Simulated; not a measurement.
A set of cells, compared by their work function (top / bottom face where they differ).

Cell A: a slab of Al (fcc, Fm-3m) cut along (111), 9 atoms, hexagonal cell of 2.86 Å (7.1 Å²), symmetry P-3m1 within 0.02 Å, 18.7 Å thick under 16 Å of vacuum, in-plane vectors held at the crystal's; planes from bottom to top: Al × 9; all atoms within 0.5 Å of the crystal's sites, in a cell too small to show a reconstruction; spin state with PBE: run without spin, k-point mesh 18×18×1.
```xyz
9
Lattice="2.8575 0.0000 0.0000 1.4287 2.4747 0.0000 0.0000 0.0000 34.6651" Properties=species:S:1:pos:R:3 pbc="T T T"
Al     1.4287     0.8249     7.9896
Al     2.8575     1.6498    10.3447
Al     0.0000     0.0000    12.6667
Al     1.4287     0.8249    15.0026
Al     2.8575     1.6498    17.3325
Al     0.0000     0.0000    19.6625
Al     1.4287     0.8249    21.9983
Al     2.8575     1.6498    24.3204
Al     0.0000     0.0000    26.6754
```

Cell B: a slab of Tl (hcp, P6₃/mmc) cut along (0001), 9 atoms, hexagonal cell of 3.59 Å (11.2 Å²), symmetry P-6m2 within 0.02 Å, 22.4 Å thick under 16 Å of vacuum, in-plane vectors held at the crystal's; planes from bottom to top: Tl × 9; all atoms within 0.5 Å of the crystal's sites, in a cell too small to show a reconstruction; spin state with PBE: run without spin, k-point mesh 15×15×1.
```
Tl
1.0
    3.58838     0.00000     0.00000
    1.79419     3.10763     0.00000
    0.00000     0.00000    38.33889
Tl
9
Direct
  0.00000   0.00000   0.20752
  0.66667   0.66667   0.28105
  0.00000   0.00000   0.35298
  0.66667   0.66667   0.42631
  0.00000   0.00000   0.50000
  0.66667   0.66667   0.57369
  0.00000   0.00000   0.64702
  0.66667   0.66667   0.71895
  0.00000   0.00000   0.79248
```

Plane-wave PAW calculations with the program, its default PAW set, cutoff 420 eV, 500 eV for r2SCAN. The structures are at rest with PBE, within the held lattices; other levels are single points on them. Neutral cells; Fermi-Dirac smearing of at most 0.10 eV in the solids, energies taken to zero width. The lattices are those relaxed with PBE, so at other levels the solids can be strained, which adds to the spread. The structures are the rest points that the relaxations reached, not proven lowest. The runs are scalar-relativistic, without spin-orbit coupling. Values are for these cell sizes. A dispersion term ran beside these levels; it doesn't touch the electrons. Vacuum level less Fermi level; the slabs are metallic.

Q: What does r2SCAN give for the work function (top / bottom face where they differ) of each cell (eV)?

A: 
| cell | r2SCAN |
|---|---|
| A | 4.11 |
| B | 3.57 |

With r2SCAN the top face's value of A exceeds that of B by 0.54 eV.

Q: Does the picture change with the functional?

A: 
| cell | PBE |
|---|---|
| A | 4.06 |
| B | 3.56 |

With PBE the top face's value of A exceeds that of B by 0.5 eV.
